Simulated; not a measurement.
Start from Ta₂N in the anti-CdI2 type structure (space group P-3m1, No. 164).

```cif
data_NTa2
_chemical_formula_sum 'N1 Ta2'
_space_group_name_H-M_alt 'P 1'
_space_group_IT_number 1
_cell_length_a 3.06666
_cell_length_b 3.06666
_cell_length_c 4.88450
_cell_angle_alpha 90.000
_cell_angle_beta 90.000
_cell_angle_gamma 120.000
loop_
_space_group_symop_operation_xyz
  'x, y, z'
loop_
_atom_site_label
_atom_site_type_symbol
_atom_site_fract_x
_atom_site_fract_y
_atom_site_fract_z
_atom_site_occupancy
N1 N 0.00000 0.00000 0.00000 1
Ta1 Ta 0.33333 0.66667 0.25706 1
Ta2 Ta 0.66667 0.33333 0.74294 1
```

Level of theory: r2SCAN+rVV10 (PAW; 500 eV plane waves; without spin-orbit coupling).

One change was made to it. Results:

The shortest interatomic distance increases by 1.0175 bohr, from 4.102 bohr to 5.119 bohr; the c/a ratio rises by 0.369 (1.593 → 1.962); the density drops by 0.95 g/cm³ to 14.74 g/cm³.

Q: Which change produced these results?
A) N → Sb
B) N → Bi
C) N → F

A: B, N → Bi. For comparison, the c/a ratio in the other runs: N → Sb gives 1.852; N → F gives 1.775.

Whether these cells are dynamically stable was not tested. Ta2Bi, Ta2Sb and Ta2F are hypothetical cells made by substitution in Ta2N. Ta2F was run spin-polarised and ended ferromagnetic; the other runs are without spin. An odd electron count without spin: Ta2Bi, Ta2N and Ta2Sb. All three substituted cells kept the space group but stretched along c on relaxing, and their shortest distance is Ta–Ta, where in Ta2N it is Ta–N.
